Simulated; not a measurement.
**hcp Ru (0 0 1) on zinc-blende GaAs (1 1 1) (film strained to the substrate, faces as cut)**

A periodic stack without vacuum, hcp Ru (0 0 1) on zinc-blende GaAs (1 1 1) (film strained to the substrate, faces as cut): substrate slab As12Ga12, film Ru42, surface cells [[1, 1], [-2, 1]] and [[-2, 1], [-1, -3]], film strained by -2.3 and -2.3 %, faces Ga/As and Ru/Ru as cut (like faces can put a slab off its formula).

The start was prepared with a machine-learned potential, and the result is one local minimum, with the in-plane cell held and forces under 0.04 eV/Å; the film can end far from its bulk form.

Level of theory: PBE (plane waves to 420 eV, PAW). No spin–orbit coupling; the runs are not spin-polarised; PBE gaps are too small against experiment. Its k-point mesh 4×4×1, Fermi–Dirac width 0.05 eV.

- interface area = 42.9 Å²
- period = 26.62 Å
- gaps between the outermost planes at the two interfaces = 2.18 and 2.01 Å
- As–Ru contacts across the interfaces within 1.22 times the sum of covalent radii = 12, mean 2.69 Å
- Ga–Ru contacts across the interfaces within 1.22 times the sum of covalent radii = 12, mean 2.73 Å

```
CELL_PARAMETERS angstrom
      7.03694    -0.00002     0.01892
     -3.51849     6.09418     0.00369
     -2.86148     1.41092    26.61626
ATOMIC_POSITIONS crystal
  As 0.78464 0.70400 0.02653
  As 0.46865 0.02531 0.08372
  As 0.13362 0.35773 0.07967
  As 0.18403 0.66047 0.20935
  As 0.84041 0.99914 0.20874
  As 0.50066 0.32638 0.20872
  As 0.54701 0.62941 0.34677
  As 0.20747 0.96675 0.32862
  As 0.87452 0.30084 0.32821
  As 0.96219 0.59851 0.46261
  As 0.58298 0.98756 0.46279
  As 0.19308 0.21919 0.46270
  Ga 0.19914 0.10624 0.03272
  Ga 0.77910 0.29100 0.03284
  Ga 0.38380 0.71180 0.03297
  Ga 0.49920 0.00441 0.17626
  Ga 0.16299 0.33672 0.17286
  Ga 0.83903 0.66567 0.19147
  Ga 0.85054 0.95581 0.30405
  Ga 0.53329 0.32308 0.30403
  Ga 0.21946 0.63999 0.30436
  Ga 0.23507 0.94577 0.42108
  Ga 0.90068 0.27880 0.41971
  Ga 0.58048 0.60178 0.46111
  Ru 0.79555 0.53509 0.54498
  Ru 0.93770 0.24793 0.54606
  Ru 0.08404 0.96713 0.54472
  Ru 0.36643 0.39025 0.54473
  Ru 0.50920 0.10124 0.54482
  Ru 0.65064 0.81945 0.54450
  Ru 0.21844 0.67617 0.54463
  Ru 0.62632 0.56199 0.62558
  Ru 0.76729 0.27601 0.62399
  Ru 0.91234 0.99028 0.62407
  Ru 0.19779 0.42070 0.62391
  Ru 0.34064 0.13382 0.62433
  Ru 0.48277 0.84785 0.62444
  Ru 0.05476 0.70567 0.62422
  Ru 0.83932 0.49482 0.70572
  Ru 0.98195 0.20946 0.70591
  Ru 0.12478 0.92366 0.70565
  Ru 0.40966 0.35146 0.70590
  Ru 0.55278 0.06654 0.70566
  Ru 0.69613 0.78171 0.70555
  Ru 0.26751 0.63814 0.70546
  Ru 0.67092 0.52214 0.78843
  Ru 0.81416 0.23696 0.78839
  Ru 0.95792 0.95135 0.78855
  Ru 0.24241 0.38029 0.78841
  Ru 0.38571 0.09371 0.78900
  Ru 0.52847 0.80903 0.78867
  Ru 0.09989 0.66540 0.78850
  Ru 0.88408 0.45497 0.86940
  Ru 0.02786 0.17030 0.86949
  Ru 0.17013 0.88357 0.87019
  Ru 0.45544 0.31290 0.87005
  Ru 0.59947 0.02726 0.87018
  Ru 0.74110 0.74143 0.86882
  Ru 0.31234 0.59892 0.86956
  Ru 0.71706 0.48275 0.95086
  Ru 0.85970 0.20073 0.94862
  Ru 0.00298 0.91458 0.95074
  Ru 0.28508 0.34076 0.94851
  Ru 0.43026 0.05549 0.94949
  Ru 0.57128 0.76861 0.95082
  Ru 0.14485 0.62596 0.94879
```
